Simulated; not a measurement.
Base system: FeSi (space group P2_13, No. 198; a = 4.431 Å; ferromagnetic).

Structures relaxed with r2SCAN (PAW, without spin-orbit coupling).

Base:

Simulated powder pattern, Cu Kα1, λ = 1.54056 Å (kinematic, ideal powder, no thermal factors, no anomalous dispersion; the 14 strongest lines at most, above 2 %, up to 2θ = 90°):

```
2θ (°)  I/Imax (%)    hkl
------  ----------  -----
28.46           19  (110)
35.04           16  (111)
40.69          6.3  (200)
45.75          100  (210)
50.40           50  (211)
62.86          3.8  (221)
66.69          2.7  (310)
70.41           11  (311)
74.05          2.8  (222)
77.62          6.3  (302)
81.14           28  (312)
88.10          7.9  (400)
```

After one change:

Simulated powder pattern, Cu Kα1, λ = 1.54056 Å (kinematic, ideal powder, no thermal factors, no anomalous dispersion; the 14 strongest lines at most, above 2 %, up to 2θ = 90°):

```
2θ (°)  I/Imax (%)
------  ----------
26.47           59
32.57           26
42.45          100
46.73           44
61.59           12
64.95           15
68.23           13
71.43           18
74.57           23
80.72          8.8
86.77          8.8
89.77          7.4
```

Problem. Which of these changes matches the shifts?
A) Fe → Os
B) Fe → Be
C) Si → Pb

Solution. A, Fe → Os. Its volume per atom is 13.46 Å³ against 10.88 Å³, and its space group is P2_13 (No. 198).

The magnetic state is the one reached from the starting moments; the real material's order can differ, and small cells can't hold many antiferromagnetic ones. Whether these cells are dynamically stable was not tested. As relaxed here, FePb and BeSi are hypothetical phases, not in the database extracts checked. Spin-polarised in the final run: base and FePb; the other runs are not.
